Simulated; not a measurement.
## hcp Ti (1 0 0) on Si0.5Ge0.5, ordered in pairs of (001) planes (0 0 1), P on 2 of 5 substrate sites at each interface (film strained to the substrate, started from cuts of the bulks and a machine-learned relaxation; slabs Ge26P4Si30 and Ti48, which can lie off the formulas)

A periodic stack without vacuum, hcp Ti (1 0 0) on Si0.5Ge0.5, ordered in pairs of (001) planes (0 0 1), P on 2 of 5 substrate sites at each interface (film strained to the substrate, started from cuts of the bulks and a machine-learned relaxation; slabs Ge26P4Si30 and Ti48, which can lie off the formulas): substrate slab Ge26P4Si30, film Ti48, surface cells [[0, -1], [5, 2]] and [[2, 0], [1, 3]], film strained by -4.7 and +0.3 %, outermost planes Ge/Ge and Ti/Ti as cut, which need not be the usual terminations and can put a slab off its formula.

The start was prepared with a machine-learned potential, and the result is one local minimum, with the in-plane cell held and forces under 0.04 eV/Å; the film can end far from its bulk form.

The numbers are results of PBE (plane waves to 420 eV, PAW), not measurements. Scalar-relativistic, without spin–orbit coupling; the runs are not spin-polarised; PBE gaps are too small against experiment. Its k-point mesh 5×2×1, Fermi–Dirac width 0.05 eV.

interface area: 78.4 Å²
period: 26.12 Å
heights between the outermost atoms of the two slabs at the two interfaces: -2.58 and -1.97 Å (negative: the slabs overlap in height, as Ti and substrate atoms have intermixed at both interfaces, so neither is abrupt)
Ge–Ti contacts across the interfaces within 1.22 times the sum of covalent radii: 46, mean 2.80 Å
Si–Ti contacts across the interfaces within 1.22 times the sum of covalent radii: 44, mean 2.78 Å
P–Ti contacts across the interfaces within 1.22 times the sum of covalent radii: 24, mean 2.54 Å

```yaml
crystal:
  lattice:
    - [5.60130, -0.00123, -0.01203]
    - [2.82059, 14.00019, -0.30431]
    - [1.40431, 1.21424, 26.09499]
  atoms:
    - { symbol: Ge, position: [0.99185, 0.94756, 0.17300] }
    - { symbol: Ge, position: [0.39863, 0.15973, 0.17312] }
    - { symbol: Ge, position: [0.78206, 0.35094, 0.16587] }
    - { symbol: Ge, position: [0.19431, 0.56186, 0.15445] }
    - { symbol: Ge, position: [0.57863, 0.75621, 0.15881] }
    - { symbol: P, position: [0.74177, 0.11429, 0.98039] }
    - { symbol: Ge, position: [0.19325, 0.21597, 0.01387] }
    - { symbol: P, position: [0.56341, 0.43803, 0.97932] }
    - { symbol: Ge, position: [0.08985, 0.68073, 0.95662] }
    - { symbol: Ge, position: [0.41160, 0.86604, 0.02461] }
    - { symbol: Ge, position: [0.93688, 0.94939, 0.38353] }
    - { symbol: Ge, position: [0.34815, 0.14991, 0.38470] }
    - { symbol: Ge, position: [0.74846, 0.34474, 0.37970] }
    - { symbol: Ge, position: [0.15321, 0.54287, 0.37686] }
    - { symbol: Ge, position: [0.53239, 0.74976, 0.37581] }
    - { symbol: Ge, position: [0.68439, 0.05224, 0.22717] }
    - { symbol: Ge, position: [0.07599, 0.25744, 0.22517] }
    - { symbol: Ge, position: [0.46742, 0.45688, 0.21751] }
    - { symbol: Ge, position: [0.87808, 0.65539, 0.21505] }
    - { symbol: Ge, position: [0.29528, 0.84928, 0.22482] }
    - { symbol: P, position: [0.80734, 0.99326, 0.60245] }
    - { symbol: Ge, position: [0.29406, 0.15713, 0.60904] }
    - { symbol: P, position: [0.59412, 0.35853, 0.60036] }
    - { symbol: Ge, position: [0.98046, 0.52406, 0.64362] }
    - { symbol: Ge, position: [0.36089, 0.72513, 0.59919] }
    - { symbol: Ge, position: [0.63988, 0.05125, 0.44395] }
    - { symbol: Ge, position: [0.03258, 0.24925, 0.44051] }
    - { symbol: Ge, position: [0.44070, 0.44207, 0.43605] }
    - { symbol: Ge, position: [0.82777, 0.64465, 0.42720] }
    - { symbol: Ge, position: [0.24312, 0.85034, 0.43805] }
    - { symbol: Si, position: [0.51898, 0.98917, 0.07723] }
    - { symbol: Si, position: [0.93767, 0.11710, 0.06124] }
    - { symbol: Si, position: [0.27715, 0.34646, 0.06688] }
    - { symbol: Si, position: [0.74105, 0.52453, 0.03769] }
    - { symbol: Si, position: [0.02453, 0.77032, 0.03504] }
    - { symbol: Si, position: [0.19088, 0.06067, 0.12857] }
    - { symbol: Si, position: [0.60893, 0.24842, 0.11147] }
    - { symbol: Si, position: [0.97482, 0.45503, 0.10950] }
    - { symbol: Si, position: [0.40244, 0.66879, 0.09368] }
    - { symbol: Si, position: [0.81540, 0.86036, 0.11101] }
    - { symbol: Si, position: [0.46489, 0.95250, 0.27902] }
    - { symbol: Si, position: [0.87420, 0.15132, 0.27886] }
    - { symbol: Si, position: [0.26745, 0.35503, 0.27553] }
    - { symbol: Si, position: [0.67104, 0.55193, 0.27073] }
    - { symbol: Si, position: [0.06337, 0.74913, 0.27348] }
    - { symbol: Si, position: [0.15867, 0.05041, 0.33137] }
    - { symbol: Si, position: [0.55480, 0.24948, 0.32712] }
    - { symbol: Si, position: [0.95218, 0.44912, 0.32481] }
    - { symbol: Si, position: [0.35480, 0.64703, 0.32275] }
    - { symbol: Si, position: [0.76162, 0.85062, 0.32665] }
    - { symbol: Si, position: [0.43757, 0.94296, 0.49676] }
    - { symbol: Si, position: [0.84415, 0.14682, 0.50017] }
    - { symbol: Si, position: [0.20981, 0.35217, 0.49349] }
    - { symbol: Si, position: [0.64933, 0.53941, 0.48597] }
    - { symbol: Si, position: [0.03894, 0.73041, 0.48097] }
    - { symbol: Si, position: [0.12529, 0.04666, 0.55575] }
    - { symbol: Si, position: [0.50335, 0.24758, 0.54145] }
    - { symbol: Si, position: [0.97906, 0.50401, 0.54080] }
    - { symbol: Si, position: [0.27345, 0.60338, 0.52495] }
    - { symbol: Si, position: [0.64189, 0.79182, 0.51908] }
    - { symbol: Ti, position: [0.59628, 0.03228, 0.68472] }
    - { symbol: Ti, position: [0.11479, 0.01928, 0.66506] }
    - { symbol: Ti, position: [0.83839, 0.35643, 0.67788] }
    - { symbol: Ti, position: [0.66598, 0.69588, 0.67040] }
    - { symbol: Ti, position: [0.32874, 0.40108, 0.68624] }
    - { symbol: Ti, position: [0.99053, 0.83348, 0.65023] }
    - { symbol: Ti, position: [0.79032, 0.18411, 0.61759] }
    - { symbol: Ti, position: [0.09900, 0.34671, 0.59314] }
    - { symbol: Ti, position: [0.91261, 0.69191, 0.58075] }
    - { symbol: Ti, position: [0.50341, 0.89457, 0.59789] }
    - { symbol: Ti, position: [0.55850, 0.53233, 0.60116] }
    - { symbol: Ti, position: [0.05444, 0.87388, 0.54495] }
    - { symbol: Ti, position: [0.19804, 0.03397, 0.76970] }
    - { symbol: Ti, position: [0.69811, 0.03257, 0.79682] }
    - { symbol: Ti, position: [0.53608, 0.36528, 0.78647] }
    - { symbol: Ti, position: [0.33766, 0.71354, 0.77964] }
    - { symbol: Ti, position: [0.01964, 0.36902, 0.77223] }
    - { symbol: Ti, position: [0.84303, 0.68559, 0.76601] }
    - { symbol: Ti, position: [0.24202, 0.20971, 0.70275] }
    - { symbol: Ti, position: [0.78087, 0.18178, 0.73030] }
    - { symbol: Ti, position: [0.66956, 0.52710, 0.72778] }
    - { symbol: Ti, position: [0.43090, 0.86877, 0.71014] }
    - { symbol: Ti, position: [0.20007, 0.64175, 0.68984] }
    - { symbol: Ti, position: [0.91558, 0.87470, 0.74415] }
    - { symbol: Ti, position: [0.82505, 0.01957, 0.90595] }
    - { symbol: Ti, position: [0.30572, 0.03229, 0.87430] }
    - { symbol: Ti, position: [0.14168, 0.37659, 0.86775] }
    - { symbol: Ti, position: [0.96343, 0.69841, 0.86195] }
    - { symbol: Ti, position: [0.66257, 0.36292, 0.89581] }
    - { symbol: Ti, position: [0.47501, 0.70318, 0.88585] }
    - { symbol: Ti, position: [0.87861, 0.19250, 0.83164] }
    - { symbol: Ti, position: [0.36449, 0.20140, 0.81004] }
    - { symbol: Ti, position: [0.21213, 0.53730, 0.79792] }
    - { symbol: Ti, position: [0.05254, 0.88280, 0.83849] }
    - { symbol: Ti, position: [0.71896, 0.53176, 0.83293] }
    - { symbol: Ti, position: [0.56076, 0.85896, 0.82697] }
    - { symbol: Ti, position: [0.36979, 0.03478, 0.98162] }
    - { symbol: Ti, position: [0.89345, 0.95753, 0.01883] }
    - { symbol: Ti, position: [0.67247, 0.27469, 0.01338] }
    - { symbol: Ti, position: [0.52721, 0.68817, 0.00068] }
    - { symbol: Ti, position: [0.15985, 0.38237, 0.97016] }
    - { symbol: Ti, position: [0.21989, 0.54480, 0.03198] }
    - { symbol: Ti, position: [0.47905, 0.20530, 0.91668] }
    - { symbol: Ti, position: [0.00235, 0.20731, 0.92478] }
    - { symbol: Ti, position: [0.83220, 0.54618, 0.93478] }
    - { symbol: Ti, position: [0.70481, 0.83884, 0.93841] }
    - { symbol: Ti, position: [0.32693, 0.53246, 0.91017] }
    - { symbol: Ti, position: [0.18774, 0.86060, 0.94008] }
```
